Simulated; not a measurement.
Take CuAu (space group P4/mmm, No. 123; a = 2.8226 Å, c = 3.5689 Å) as the base.

The values are results of an electronic-structure code, PBEsol, PAW, cutoff 420 eV, no spin-orbit coupling, not measurements.

Base values:

Lattice parameter a: 2.823 Å
c/a ratio: 1.264

Now apply this change: a hydrostatic pressure of 9 GPa.

Q: Predict the new lattice parameter a.

A: The lattice parameter a shrinks by 0.0314 Å to 2.791 Å.

Q: What does the calculation give for the c/a ratio after the change?

A: The c/a ratio decreases by 0.016 to 1.248.

Load acts through the strain it causes; cell and atoms are relaxed under it. No phonon test of stability was made. Competing high-pressure phases were not computed. All final runs are without spin polarisation.
